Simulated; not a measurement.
Consider ZrGe (space group Pnma, No. 62; a cell from a computed database, its experimental status unchecked).

```yaml
crystal:
  lattice:
    - [7.10244, 0.00000, 0.00000]
    - [0.00000, 3.91529, 0.00000]
    - [0.00000, 0.00000, 5.40939]
  atoms:
    - { symbol: Zr, position: [0.17728, 0.25000, 0.63133] }
    - { symbol: Zr, position: [0.82272, 0.75000, 0.36867] }
    - { symbol: Zr, position: [0.32272, 0.75000, 0.13133] }
    - { symbol: Zr, position: [0.67728, 0.25000, 0.86867] }
    - { symbol: Ge, position: [0.04760, 0.25000, 0.15279] }
    - { symbol: Ge, position: [0.95240, 0.75000, 0.84721] }
    - { symbol: Ge, position: [0.45240, 0.75000, 0.65279] }
    - { symbol: Ge, position: [0.54760, 0.25000, 0.34721] }
```

Cartesian axes are those of the cell as printed.

Level of theory: r2SCAN (PAW, spin-orbit coupling left out), earlier PAW set.

Before the change:

| Quantity | Value |
|---|---|
| Shortest interatomic distance | 2.650 Å |

Modification: the cell is stretched by 0.63 % along x with no lateral relaxation, atoms relaxed at fixed cell.

Q: Predict the new energy relative to the base and shortest interatomic distance.

A: The energy grows by 0.5 meV/atom; the shortest interatomic distance increases by 0.004 Å, from 2.650 Å to 2.654 Å.

Without a gap, meshes like the base's 7×12×9 leave anisotropic stresses uncertain by several tenths of a GPa, and small strain energies with them. The cells carry an imposed strain or load. Whether these cells are dynamically stable was not tested. All final runs are without spin polarisation.
